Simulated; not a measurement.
CO on the 1x1 (110) surface of bcc W, one in a 2x2 cell, started at the site 'hollow W-W-W'

Calculation: r2SCAN, at the PBE geometry (plane waves to 500 eV, PAW).

Model: 18-atom slab, 6.6 Å thick at the start under the adsorbate (thin: gaps and levels are the slab's own), 6x6x1 mesh, Fermi-Dirac 0.1 eV, dipole correction, single point; on the structure that PBE left under its start's symmetry; no spin, no spin-orbit, no U, no dispersion correction. At the end it is tilted and its C is bonded mainly to one W, with two more W much farther off. In PBE it is, or lies within 0.03 eV of, the lowest of the starts that converged; the order may differ at this level.

```
Item                                                                                                                                              Value
--------------------------------------------------------------------------------------  ---------------------------------------------------------------
adsorption energy against CO(g) at the same level                                                                                        -46.1 kcal/mol
work function of the top face                                                                                                                   5.71 eV
change of the work function                                                                                                                     0.81 eV
change of the step from the bottom to the top vacuum level, against the clean slab                                                              0.81 eV
height of the binding atom over the mean of the host atoms within 0.3 Å of the top one                                                          1.814 Å
nearest host atoms of the binding atom                                                                            W at 2.03 Å, W at 2.72 Å, W at 2.72 Å
note                                                                                    in the relaxation the adsorbate left its starting site by 0.6 Å
cost                                                                                                                      very roughly 2.2 core-minutes
```

A negative adsorption energy means that the adsorbate is more stable on the surface than in its reference.
